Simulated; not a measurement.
System: TlI (Cmcm, No. 63). Method: r²SCAN-D4 (plane waves, PAW).

Numerical settings: plane-wave cutoff 500 eV, 10×10×8 k mesh (along the axes of the cell as run), gaussian smearing 0.02 eV, scalar-relativistic PAW data made under PBE.

Computed at the level's own relaxed cell.

**Question.** Estimate the volume per atom and band gap that the calculation returns.

**Answer.** 
* **volume per atom**: 39.34 Å³/atom
* **band gap**: 2.53 eV (on the SCF k mesh)

Spin–orbit coupling is not included; with these elements it can move the gap by several tenths of an eV or more.

Computing time: about 7 core-minutes (a rough figure).
